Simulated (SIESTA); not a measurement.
A user runs SIESTA on Zr2Al3C4 (P1, 18 atoms in the cell) and asks whether the run is sound. The aim is a self-consistent single point with DFT, GGA PBEsol, numerical atomic orbitals TZP, PseudoDojo PBEsol standard norm-conserving potentials (rewritten from UPF to PSML).

Cell that was meant: a = 3.3456 Å, b = 3.3456 Å, c = 22.2253 Å, α = 90.00°, β = 90.00°, γ = 120.00°.

Part of the input:

```
XC.authors                   PBEsol
PAO.BasisSize                TZP
PAO.EnergyShift              0.005 Ry
MeshCutoff                   350 eV
%block kgrid.MonkhorstPack
    8   0   0  0.0
    0   8   0  0.0
```

The program printed (abridged):

```
reinit: Reading from file input.fdf

reinit: System Name: Zr2Al3C4
reinit: System Label: Zr2Al3C4

   [... lines left out ...]
       -1.672810    2.897392    0.000000
        0.000000    0.000000   22.225320

outcell: Cell vector modules (Ang)   :    3.345620    3.345620   22.225320
outcell: Cell angles (23,13,12) (deg):     90.0000     90.0000    120.0000
outcell: Cell volume (Ang**3)        :    215.4428
new_DM -- step:     1
Initializing Density Matrix...

Attempting to read DM from file... Failed...
DM filled with atomic data:

InitMesh: MESH = 10 x 10 x 72 = 7200
InitMesh: Mesh cutoff (required, used) =    25.725    29.005 Ry

stepf: Fermi-Dirac step function
        iscf     Eharris(eV)        E_KS(eV)     FreeEng(eV)     dDmax    Ef(eV) dHmax(eV)
   scf:    1    -7042.781976    -7174.498449    -7174.562777  1.811262 -6.585511 10.289923
   scf:    2    -7201.754474    -7193.255679    -7193.315573  0.173961 -6.719374 12.567547
   scf:    3    -7187.048918    -7194.392822    -7194.453484  0.074734 -6.645276 13.276672
   scf:    4    -7197.566129    -7198.038758    -7198.107514  0.063087 -6.597316  5.456229
   scf:    5    -7199.782244    -7199.255953    -7199.329014  0.033661 -6.537423  1.712307
   [... 17 lines left out ...]
   scf:   23    -7199.485532    -7199.485532    -7199.560818  0.000040 -6.515263  0.000568
   scf:   24    -7199.485532    -7199.485532    -7199.560818  0.000018 -6.515268  0.000442
   scf:   25    -7199.485531    -7199.485532    -7199.560818  0.000019 -6.515275  0.000240
   scf:   26    -7199.485531    -7199.485532    -7199.560818  0.000010 -6.515278  0.000251
SCF Convergence by DM+H criterion
max |DM_out - DM_in|         :     0.0000095938
max |H_out - H_in|      (eV) :     0.0002507156
SCF cycle converged after 26 iterations

Using DM_out to compute the final energy and forces

siesta: E_KS(eV) =            -7199.4855

siesta: E_KS - E_eggbox =     -7199.4855

siesta: Atomic forces (eV/Ang):
     1   -0.221486   -0.125921   -0.900866
     2    0.001721   -0.326308    1.031199
     3    0.003830   -0.453341   -1.108232
   [... 15 lines left out ...]
   Tot    1.475316   -0.871713   -2.420935
   Max    2.481518
   Res    0.812768    sqrt( Sum f_i^2 / 3N )
   Max    2.481518    constrained

Stress tensor Voigt[x,y,z,yz,xz,xy] (kbar):      -19.52       -4.57      -27.19        0.80        0.35       10.27
   [... lines left out ...]
siesta: FreeEng =     -7199.560818
siesta: Cell volume =        215.442753 Ang**3
siesta:          17.09031210         -1.80339331  kBar
   [... lines left out ...]
     8    -0.260677    3.260677  Al
     9     0.034804    2.965196  Al
    10     0.057416    2.942584  Al
    11    -0.349428    4.349428  C
    12    -0.354872    4.354872  C
    13    -0.360143    4.360143  C
    14    -0.383158    4.383158  C
    15    -0.632433    4.632433  C
    16    -0.635204    4.635204  C
    17     0.354775    3.645225  C
    18     0.373948    3.626052  C
 Total     0.000000
```

### Question
Is this run sound? If not, what is wrong?

### Answer
The run is not sound. The fault is an energy in the wrong unit. MeshCutoff is given as 350 eV where 350 Ry was meant. One Ry is 13.6 eV, so the log shows a required cutoff of only 25.725 Ry, and the real-space mesh is far too coarse. To fix it, write the value with the unit Ry. The run converged in 26 iterations without an error; against the sound input the free energy drops by 11.0 meV/atom, the pressure goes from -0.34 to 1.71 GPa and the largest force goes from 1.302 to 2.842 eV/Å.

The sound input it was made from differs as follows (other fixes are possible):
```diff
-MeshCutoff                   350 eV
+MeshCutoff                   350 Ry
```

With that input, the run converged in 25 iterations: free energy E − TS -7199.3627 eV; Fermi level (on the code's own zero) -6.54 eV; pressure -0.34 GPa; largest force (vector length) 1.302 eV/Å (DFT, GGA PBEsol, numerical atomic orbitals TZP, PseudoDojo PBEsol standard norm-conserving potentials (rewritten from UPF to PSML)).

On the sound input: the starting cell comes from a database of computed structures (which also holds hypothetical and non-ambient phases and stackings), without a prior relaxation at this level. Its atoms were displaced at random from the sites of space group no. 194. Values carry the incompleteness of an atom-centred basis. Forces in this geometry exceed 1 eV/Å.
